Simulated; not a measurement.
Consider PtGe (space group Pnma, No. 62; a = 5.819 Å, b = 3.757 Å, c = 6.175 Å). Axes: x, y, z lie along a, b, c of the conventional cell.

Level of theory: PBE, scalar-relativistic without spin-orbit coupling.

For the base:

* **Pressure**: 0.0 GPa
* **Shortest interatomic distance**: 2.508 Å
* **Band gap**: zero

Now apply this change: tensile biaxial strain of 0.19 % in the plane normal to [001], as in epitaxy on a mismatched substrate; the out-of-plane cell vector and the atoms relax.

Predict the new pressure.

The pressure (mean of the normal stresses, compression positive) goes from zero to -0.3 GPa.

Predict the new shortest interatomic distance.

The shortest interatomic distance hardly moves (2.508 Å against 2.509 Å).

What happens to the band gap?

The band gap is still zero.

Without a gap, meshes like the base's 8×12×8 leave anisotropic stresses uncertain by several tenths of a GPa, and small strain energies with them. Stability against distortions was not tested. All final runs are without spin polarisation.
